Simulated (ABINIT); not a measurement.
# Several settings converged on WC (P3m1, 2 atoms in the cell)

```xyz
2
Lattice="1.4623 -2.5327 0.0000 1.4623 2.5327 0.0000 0.0000 0.0000 2.8542" Properties=species:S:1:pos:R:3 pbc="T T T"
W      0.0000     0.0000     0.0500
C      1.4623     0.8442     1.4271
```

Base method: LDA (PW92), norm-conserving pseudopotentials (PseudoDojo nc-sr-04 LDA standard) (plane waves; ABINIT).

Base settings: pseudos = [W.upf, C.upf]; ecut = 41 Ha; occopt = 7; tsmear = 0.00367493 Ha; ngkpt = 6 6 5; nshiftk = 1; shiftk = 0 0 0; potentials = PseudoDojo nc-sr-04 LDA standard; nband = 14; kptopt = 1.

The count of work is k-points × plane waves × bands × iterations; it is no time. 

**The k-point mesh**

The second cell is the first with its lattice scaled by 0.98.

Only quantities that move along the ladder and can be compared are tabulated.

```csv
ngkpt,free energy less the last step's (meV/atom),energy of the compressed cell less the first (meV/atom),pressure (GPa),largest difference of a force vector from the last step's (eV/Å),count of work / last
2 2 2,440.92,-2.13,-12.26,0.649,0.025
3 3 3,149.89,0.97,-12.06,0.142,0.079
4 4 4,27.45,-17.06,-16.21,0.117,0.15
5 5 5,4.65,-18.33,-16.53,0.115,0.23
6 6 5,3.17,-19.06,-16.57,0.035,0.33
7 7 6,4.67,-17.96,-16.43,0.003,0.49
8 8 7,-1.76,-20.13,-16.88,0.004,0.62
9 9 8,0.00,-19.94,-16.79,0.000,1.0
```

Coarsest ngkpt that holds the free energy within 2 meV/atom: not settled: the last two steps still differ by 1.8 meV/atom, over half the tolerance, so the ladder does not show it.

Coarsest ngkpt that holds the pressure within 1 GPa of the last step, with all finer ones: 4 4 4, at 0.15 of the last step's count of work; the step before is off by 4.7 GPa.

Coarsest ngkpt that holds the forces within 0.01 eV/Å of the last step, with all finer ones: 7 7 6; the step before is off by 0.035 eV/Å.

**The k-point mesh at a smearing width of 0.05 eV**

In this ladder: tsmear = 0.00183747 Ha.

The second cell is the first with its lattice scaled by 0.98.

Only quantities that move along the ladder and can be compared are tabulated.

```tsv
ngkpt	free energy less the last step's (meV/atom)	energy of the compressed cell less the first (meV/atom)	pressure (GPa)	largest difference of a force vector from the last step's (eV/Å)	count of work / last
5 5 4	22.38	-17.13	-16.24	0.151	0.036
6 6 5	3.82	-18.55	-16.49	0.028	0.063
7 7 6	5.11	-17.97	-16.43	0.010	0.085
8 8 7	-1.59	-20.15	-16.88	0.013	0.12
12 12 10	-0.50	-19.35	-16.73	0.011	0.38
17 17 15	0.00	-19.99	-16.86	0.000	1.0
```

Coarsest ngkpt that holds the free energy within 2 meV/atom of the last step, with all finer ones: 8 8 7, at 0.12 of the last step's count of work; the step before is off by 5.1 meV/atom.

Coarsest ngkpt that holds the forces within 0.02 eV/Å: not settled: the last two steps still differ by 0.011 eV/Å, over half the tolerance, so the ladder does not show it.

Coarsest ngkpt that holds the pressure within 0.5 GPa of the last step, with all finer ones: 6 6 5, at 0.063 of the last step's count of work; the step before is off by 0.62 GPa.

**The width of Gaussian smearing**

In this ladder: ngkpt = 10 10 8.

Narrow widths need finer meshes than wide ones, so the last steps can hold mesh noise.

Only quantities that move along the ladder and can be compared are tabulated; pressure and forces are left out, as mesh noise rules them at narrow widths.

| tsmear | free energy less the last step's (meV/atom) |
|---|---|
| 0.0367493 Ha | -43.51 |
| 0.0183747 Ha | -7.26 |
| 0.0110248 Ha | -1.87 |
| 0.00734986 Ha | -0.66 |
| 0.00367493 Ha | 0.00 |

Widest tsmear that holds the free energy within 5 meV/atom of the last step, with all finer ones: 0.0110248 Ha; the step before is off by 7.3 meV/atom.

On the base run: the starting cell has typed, rounded lattice constants, without a prior relaxation at this level. Its lattice was rescaled by up to half a per cent. One atom was moved a little off its site on purpose. Spin polarisation is off. In the base run, with a pressure of about -17 GPa the cell is away from its equilibrium volume at this level. Without a gap this mesh is coarse (it stands for a supercell whose shortest vector is 14 Å).

Left out of this page: 2 runs of the series outside the window shown, repeating another row's setting, or not comparable.
